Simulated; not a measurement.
A bare Co wire along [11-20], 7 atoms a period, relaxed period 2.394 Å, atoms relaxed at each strain.

| strain | energy (meV a period) | axial force (nN) |
|---|---|---|
| -0.015 | +17.9 | -1.66 |
| +0.015 | +15.0 | +1.31 |

Method: PBE (plane waves to 420 eV, PAW). Mesh 1×1×26. Collinear spin, started with parallel moments, and moments remain. One-dimensional cell, images about 11 Å apart. An idealised model, cut from the bulk lattice. Symmetry and one short period hold its shape; lower forms weren't sought. No Hubbard term is applied. Fermi–Dirac width 0.05 eV. Buckling under compression is shut out by symmetry and the short period. Energies are free energies at a Fermi–Dirac width of 0.05 eV, from the unstrained cell.

Largest distance between nuclei across the axis 4.4 Å.

Question: Work out the axial stiffness dF/dε in two ways, and what it means for a modulus.

Answer: From the forces: (+1.31 − (-1.66))/0.030 = 99.0 nN. From the energies: (E₊ + E₋)/(ε² c) = 0.0329 eV/(0.015² × 2.394 Å) = 61.08 eV/Å = 97.9 nN. The two agree to within 2 %. A modulus needs an area, which is a convention at this size: a disc as wide as the nuclei (4.4 Å) gives 651 GPa, one 2.5 Å wider 265 GPa.
